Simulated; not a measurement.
**H2 on the (0001) surface of 4H silicon carbide (outer Si closed by OH, outer C by H; a constructed slab, bottom: C), one in a cell of 33 Å², started at the site 'hollow H-H-H #2'**

Host crystal: 4H silicon carbide, with a band gap (PBE, scalar-relativistic without spin-orbit coupling).

Computed with PBE with D3(BJ) dispersion (plane waves to 420 eV, PAW).

Slab: 46 atoms, 11.4 Å thick at the start with caps and adatoms under the adsorbate (thin: gaps and levels are the slab's own); k 4x4x1, smearing 0.01 eV, dipole-corrected; 20 atoms held, the rest relaxed; no symmetry held; no spin, no spin-orbit, no U. At the end no host atom lies within bonding distance. In D3-corrected PBE it is, or lies within 0.03 eV of, the lowest of the starts that converged.

```json
{
 "adsorption energy against H2(g)": "-0.11 eV",
 "change_of_the_step_from_the_bottom_to_the_top_vacuum_level_against_the_clean_slab": "0.27 eV",
 "energy_released_by_relaxation": "0.49 eV",
 "height of the binding atom over the mean of the host atoms within 0.3 Å of the top one": "2.359 Å",
 "nearest_host_atoms_of_the_binding_atom": "H at 2.54 Å, O at 2.84 Å, H at 2.95 Å",
 "largest_move_of_a_host_atom": "0.52 Å",
 "caution": "the clean host was not checked against rearrangement in a larger or rattled cell",
 "note": "in the relaxation the adsorbate left its starting site by 0.6 Å",
 "cost": "very roughly 17 core-minutes"
}
```

A negative adsorption energy means that the adsorbate is more stable on the surface than in its reference.
